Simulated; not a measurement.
Consider SnS$_{2}$ in the CdI2 type structure (space group P-3m1, No. 164; a = 3.6609 Å, c = 5.9642 Å; layered, stacked along the Cartesian z axis). Axes: x lies along a and z along c of the hexagonal cell.

The values are results of r2SCAN+rVV10, without spin-orbit coupling, not measurements.

The change: the cell is compressed by 3.01 % along y with no lateral relaxation, atoms relaxed at fixed cell.

Q: Predict the stress tensor and what it implies for the stiffness.

A: Stress of the strained cell less that of the base (GPa, compression positive):
```
   1.23    0.00    0.00
   0.00    4.46    0.06
   0.00    0.06    0.37
```

Then −Δσ_ii/ε with ε = -0.0301 gives secant stiffness values (nonlinear terms included at this strain): C22 ≈ 148 GPa, C12 ≈ 41 GPa and C23 ≈ 12 GPa.

As a check, the harmonic strain energy −½ V₀ Δσ:ε is 9.7 meV/atom; the computed energy rise is 9.4 meV/atom.

No phonon test of stability was made.
